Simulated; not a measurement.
LaC2 (I4/mmm, No. 139) was calculated with PBE (plane waves, PAW).

Run with plane-wave cutoff 520 eV, scalar-relativistic PAW data made under PBE.

Computed at the level's own relaxed cell.

Problem. Estimate the lattice parameter a and lattice parameter c that the calculation returns.

Solution. 
lattice parameter a: 3.952 Å
lattice parameter c: 6.575 Å

Spin–orbit coupling is not included.

The computed numbers hold no vibrational or temperature effects.

Computing time: very roughly 2.5 core-minutes.
